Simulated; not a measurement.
Start of a relaxation of diamond-type Ge, (110) cell, strained to GaAs -3.0% (held in plane at the lattice of GaAs strained by -3 %) (the substrate's cell is 0.1 % off cubic on its mesh, so the two in-plane strains differ):

```yaml
crystal:
  lattice:
    - [3.94224, 0.00000, 0.00000]
    - [0.00000, 5.56951, 0.00000]
    - [0.00000, 0.00000, 4.16153]
  atoms:
    - { symbol: Ge, position: [0.00000, 0.00000, 0.00000] }
    - { symbol: Ge, position: [0.50000, 0.25000, 0.00000] }
    - { symbol: Ge, position: [0.50000, 0.50000, 0.50000] }
    - { symbol: Ge, position: [0.00000, 0.75000, 0.50000] }
```

Computed with PBE (plane waves to 420 eV, PAW). Scalar-relativistic, without spin–orbit coupling. Its k-point mesh 8×6×8, Fermi–Dirac width 0.01 eV.

Held fixed: cell quantities a, b, angles; free forces relaxed under 0.01 eV/Å.

What does it relax into, and how much energy is released?

The energy falls by 0.024 eV, and the end has space group Imma, which the start had and the run cannot lower.

```yaml
crystal:
  lattice:
    - [3.94224, 0.00000, 0.00000]
    - [0.00000, 5.56951, 0.00000]
    - [0.00000, 0.00000, 4.15062]
  atoms:
    - { symbol: Ge, position: [0.00000, 0.99595, 0.00000] }
    - { symbol: Ge, position: [0.50000, 0.25405, 0.00000] }
    - { symbol: Ge, position: [0.50000, 0.49595, 0.50000] }
    - { symbol: Ge, position: [0.00000, 0.75405, 0.50000] }
```
